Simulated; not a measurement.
Consider MoSi2 (space group I4/mmm, No. 139; a = 3.2168 Å, c = 7.8746 Å; relaxed with 0.1 eV smearing). Axes: x, y, z lie along a, b, c of the conventional cell.

Computed with PBE/PAW, spin-orbit coupling left out.

Base values:

The pressure is 0.0 GPa.

Modification: a pure shear with ε_xz = ε_zx = 0.0114; the atoms relax in the strained cell.

Task: What does the calculation give for the energy relative to the base after the change?

Result: The energy increases by 4.3 meV/atom.

Task: What happens to the pressure?

Result: The pressure (mean of the normal stresses, compression positive) stays essentially unchanged (0.0 GPa against 0.1 GPa).

Stability against distortions was not tested. All final runs are without spin polarisation.
